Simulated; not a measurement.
Step 1 of the relaxation of Al vacancy + Pd on the Al site in fcc Al, charge 0: positions (Å) and forces (eV/Å). These are PBE, PAW (plane waves to 420 eV) values and carry that method's errors. 4×4×4 shifted k-points, no spin polarisation. The relaxation began from host sites. No random moves were made, so the site's symmetry is held.

```
107
Lattice="12.1259 0.0000 0.0000 0.0000 12.1259 0.0000 0.0000 0.0000 12.1259" Properties=species:S:1:pos:R:3:forces:R:3 pbc="T T T"
Pd     0.0000     2.0210     2.0210    0.0000    0.1454    0.1454
Al     2.0210     0.0000     2.0210   -0.3705    0.1639   -0.1835
Al     2.0210     2.0210     0.0000   -0.3705   -0.1835    0.1639
Al     0.0000     0.0000     4.0420    0.0000    0.1662   -0.2221
Al     0.0000     2.0210     6.0629    0.0000    0.0035    0.0542
Al     2.0210     0.0000     6.0629   -0.0166    0.0270   -0.0395
Al     2.0210     2.0210     4.0420   -0.1554   -0.0027   -0.1776
Al     0.0000     0.0000     8.0839    0.0000    0.0007    0.0150
Al     0.0000     2.0210    10.1049    0.0000   -0.1528    0.1245
Al     2.0210     0.0000    10.1049   -0.1745    0.0156    0.1847
Al     2.0210     2.0210     8.0839   -0.0010    0.0019   -0.0378
Al     0.0000     4.0420     0.0000    0.0000   -0.2221    0.1662
Al     0.0000     6.0629     2.0210    0.0000    0.0542    0.0035
Al     2.0210     4.0420     2.0210   -0.1554   -0.1776   -0.0027
Al     2.0210     6.0629     0.0000   -0.0166   -0.0395    0.0270
Al     0.0000     4.0420     4.0420    0.0000   -0.1632   -0.1632
Al     0.0000     6.0629     6.0629    0.0000    0.0105    0.0105
Al     2.0210     4.0420     6.0629   -0.0284   -0.0293   -0.0332
Al     2.0210     6.0629     4.0420   -0.0284   -0.0332   -0.0293
Al     0.0000     4.0420     8.0839    0.0000   -0.0319   -0.0004
Al     0.0000     6.0629    10.1049    0.0000    0.0219   -0.0133
Al     2.0210     4.0420    10.1049   -0.0223   -0.0109    0.0411
Al     2.0210     6.0629     8.0839    0.0028    0.0101    0.0051
Al     0.0000     8.0839     0.0000    0.0000    0.0150    0.0007
Al     0.0000    10.1049     2.0210    0.0000    0.1245   -0.1528
Al     2.0210     8.0839     2.0210   -0.0010   -0.0378    0.0019
Al     2.0210    10.1049     0.0000   -0.1745    0.1847    0.0156
Al     0.0000     8.0839     4.0420    0.0000   -0.0004   -0.0319
Al     0.0000    10.1049     6.0629    0.0000   -0.0133    0.0219
Al     2.0210     8.0839     6.0629    0.0028    0.0051    0.0101
Al     2.0210    10.1049     4.0420   -0.0223    0.0411   -0.0109
Al     0.0000     8.0839     8.0839    0.0000    0.0153    0.0153
Al     0.0000    10.1049    10.1049    0.0000    0.1657    0.1657
Al     2.0210     8.0839    10.1049    0.0093   -0.0166   -0.0065
Al     2.0210    10.1049     8.0839    0.0093   -0.0065   -0.0166
Al     4.0420     0.0000     0.0000   -0.0615    0.0197    0.0197
Al     4.0420     2.0210     2.0210    0.0715    0.0125    0.0125
Al     6.0629     0.0000     2.0210    0.0000    0.0114   -0.0032
Al     6.0629     2.0210     0.0000    0.0000   -0.0032    0.0114
Al     4.0420     0.0000     4.0420   -0.0597    0.0306   -0.0465
Al     4.0420     2.0210     6.0629    0.0023   -0.0080    0.0214
Al     6.0629     0.0000     6.0629    0.0000   -0.0091    0.0095
Al     6.0629     2.0210     4.0420    0.0000   -0.0098   -0.0228
Al     4.0420     0.0000     8.0839   -0.0122   -0.0055    0.0220
Al     4.0420     2.0210    10.1049    0.0314   -0.0006   -0.0114
Al     6.0629     0.0000    10.1049    0.0000   -0.0042   -0.0160
Al     6.0629     2.0210     8.0839    0.0000   -0.0091    0.0018
Al     4.0420     4.0420     0.0000   -0.0597   -0.0465    0.0306
Al     4.0420     6.0629     2.0210    0.0023    0.0214   -0.0080
Al     6.0629     4.0420     2.0210    0.0000   -0.0228   -0.0098
Al     6.0629     6.0629     0.0000    0.0000    0.0095   -0.0091
Al     4.0420     4.0420     4.0420   -0.0411   -0.0256   -0.0256
Al     4.0420     6.0629     6.0629   -0.0353   -0.0151   -0.0151
Al     6.0629     4.0420     6.0629    0.0000   -0.0153    0.0076
Al     6.0629     6.0629     4.0420    0.0000    0.0076   -0.0153
Al     4.0420     4.0420     8.0839    0.0119    0.0114    0.0005
Al     4.0420     6.0629    10.1049   -0.0214   -0.0139    0.0200
Al     6.0629     4.0420    10.1049    0.0000    0.0009   -0.0009
Al     6.0629     6.0629     8.0839    0.0000   -0.0045    0.0299
Al     4.0420     8.0839     0.0000   -0.0122    0.0220   -0.0055
Al     4.0420    10.1049     2.0210    0.0314   -0.0114   -0.0006
Al     6.0629     8.0839     2.0210    0.0000    0.0018   -0.0091
Al     6.0629    10.1049     0.0000    0.0000   -0.0160   -0.0042
Al     4.0420     8.0839     4.0420    0.0119    0.0005    0.0114
Al     4.0420    10.1049     6.0629   -0.0214    0.0200   -0.0139
Al     6.0629     8.0839     6.0629    0.0000    0.0299   -0.0045
Al     6.0629    10.1049     4.0420    0.0000   -0.0009    0.0009
Al     4.0420     8.0839     8.0839    0.0018   -0.0019   -0.0019
Al     4.0420    10.1049    10.1049    0.0095    0.0126    0.0126
Al     6.0629     8.0839    10.1049    0.0000    0.0160    0.0113
Al     6.0629    10.1049     8.0839    0.0000    0.0113    0.0160
Al     8.0839     0.0000     0.0000    0.0615    0.0197    0.0197
Al     8.0839     2.0210     2.0210   -0.0715    0.0125    0.0125
Al    10.1049     0.0000     2.0210    0.3705    0.1639   -0.1835
Al    10.1049     2.0210     0.0000    0.3705   -0.1835    0.1639
Al     8.0839     0.0000     4.0420    0.0597    0.0306   -0.0465
Al     8.0839     2.0210     6.0629   -0.0023   -0.0080    0.0214
Al    10.1049     0.0000     6.0629    0.0166    0.0270   -0.0395
Al    10.1049     2.0210     4.0420    0.1554   -0.0027   -0.1776
Al     8.0839     0.0000     8.0839    0.0122   -0.0055    0.0220
Al     8.0839     2.0210    10.1049   -0.0314   -0.0006   -0.0114
Al    10.1049     0.0000    10.1049    0.1745    0.0156    0.1847
Al    10.1049     2.0210     8.0839    0.0010    0.0019   -0.0378
Al     8.0839     4.0420     0.0000    0.0597   -0.0465    0.0306
Al     8.0839     6.0629     2.0210   -0.0023    0.0214   -0.0080
Al    10.1049     4.0420     2.0210    0.1554   -0.1776   -0.0027
Al    10.1049     6.0629     0.0000    0.0166   -0.0395    0.0270
Al     8.0839     4.0420     4.0420    0.0411   -0.0256   -0.0256
Al     8.0839     6.0629     6.0629    0.0353   -0.0151   -0.0151
Al    10.1049     4.0420     6.0629    0.0284   -0.0293   -0.0332
Al    10.1049     6.0629     4.0420    0.0284   -0.0332   -0.0293
Al     8.0839     4.0420     8.0839   -0.0119    0.0114    0.0005
Al     8.0839     6.0629    10.1049    0.0214   -0.0139    0.0200
Al    10.1049     4.0420    10.1049    0.0223   -0.0109    0.0411
Al    10.1049     6.0629     8.0839   -0.0028    0.0101    0.0051
Al     8.0839     8.0839     0.0000    0.0122    0.0220   -0.0055
Al     8.0839    10.1049     2.0210   -0.0314   -0.0114   -0.0006
Al    10.1049     8.0839     2.0210    0.0010   -0.0378    0.0019
Al    10.1049    10.1049     0.0000    0.1745    0.1847    0.0156
Al     8.0839     8.0839     4.0420   -0.0119    0.0005    0.0114
Al     8.0839    10.1049     6.0629    0.0214    0.0200   -0.0139
Al    10.1049     8.0839     6.0629   -0.0028    0.0051    0.0101
Al    10.1049    10.1049     4.0420    0.0223    0.0411   -0.0109
Al     8.0839     8.0839     8.0839   -0.0018   -0.0019   -0.0019
Al     8.0839    10.1049    10.1049   -0.0095    0.0126    0.0126
Al    10.1049     8.0839    10.1049   -0.0093   -0.0166   -0.0065
Al    10.1049    10.1049     8.0839   -0.0093   -0.0065   -0.0166
```

The cell's energy here lies 0.23 eV above the relaxed end, reached after 4 steps.
